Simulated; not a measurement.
The reference is PbTiO₃ in the cubic perovskite structure (space group Pm-3m, No. 221; a = 3.966 Å). Axes: x, y, z lie along the cube axes.

Computed with DFT with PBE, PAW potentials and a 420 eV plane-wave cutoff, spin-orbit coupling left out.

For the base:

| Property | Value |
|---|---|
| Band gap | 1.66 eV |

Modification: uniaxial stress, 2 GPa compression along x; all other stress components relax to zero.

### Question
Predict the new secant Young's modulus along x.

### Answer
The secant Young's modulus along x amounts to 220 GPa.

### Question
What does the calculation give for the mean lateral Poisson ratio after the change?

### Answer
The mean lateral Poisson ratio amounts to 0.30.

### Question
Estimate the effect on the energy relative to the base.

### Answer
The energy grows by 0.7 meV/atom.

### Question
What does the calculation give for the band gap after the change?

### Answer
The band gap drops by 0.06 eV to 1.60 eV.

Spin-orbit coupling, missing from the scalar runs, can matter with Pb. Load acts through the strain it causes; cell and atoms are relaxed under it. Beyond what the load breaks, stability against distortions was not tested. All final runs are without spin polarisation. Many cubic perovskites are stable only at high temperature; tilts and polar distortions were not tested. This is not the structure that PbTiO3 has at room temperature and ambient pressure.
